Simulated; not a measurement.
**Cubic perovskite CsPbF₃**

Method: r²SCAN-D4 (plane waves, PAW).

Numerical settings: plane-wave cutoff 560 eV, 8×8×8 k mesh, Fermi–Dirac smearing 0.01 eV, scalar-relativistic PAW data made under PBE.

Cell (relaxed at this level):

```xyz
5
Lattice="4.8225 0.0000 0.0000 0.0000 4.8225 0.0000 0.0000 0.0000 4.8225" Properties=species:S:1:pos:R:3 pbc="T T T"
Cs     0.0000     0.0000     0.0000
Pb     2.4112     2.4112     2.4112
F      2.4112     0.0000     2.4112
F      0.0000     2.4112     2.4112
F      2.4112     2.4112     0.0000
```

| Item | Value |
|---|---|
| band gap | 3.15 eV |
| Γ–Γ gap | 8.83 eV |

Spin–orbit coupling is not included; with these elements it can move the gap by several tenths of an eV or more.

Static lattice: no zero-point or thermal effects.

Computing time: about 2.7 core-minutes (a rough figure).

The program is a first-principles code.
